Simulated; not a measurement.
The parent structure is Y in the hcp (Mg type) structure (space group P6_3/mmc, No. 194; a = 3.656 Å, c = 5.679 Å). Axes: x lies along a and z along c of the hexagonal cell.

All numbers come from PBE (PAW; 420 eV plane waves; scalar-relativistic without spin-orbit coupling), earlier PAW set.

Before the change:

The shortest interatomic distance comes out as 3.538 Å.

Modification: a free-standing slab of 6 layers (6 atoms, 1 a layer) is cut normal to the z axis, with 15 Å of vacuum and the in-plane cell held at bulk.

Problem. What does the calculation give for the excess energy per area of both faces, shortest interatomic distance, change of the spacing d23 from its bulk value of 2.839 Å and change of the spacing d12 from its bulk value of 2.839 Å after the change?

Solution. The excess energy per area of both faces (slab less bulk energy over the cell's area: twice a surface energy) amounts to 2.0 J/m² (uncertain by up to 0.08 J/m²); the shortest interatomic distance falls by 0.056 Å to 3.482 Å; the change of the spacing d23 from its bulk value of 2.839 Å comes out as +0.8 %; the change of the spacing d12 from its bulk value of 2.839 Å amounts to -2.5 %.

Slab and bulk use different k-meshes, which limits the precision of the excess energy. Whether these cells are dynamically stable was not tested. All final runs are without spin polarisation.
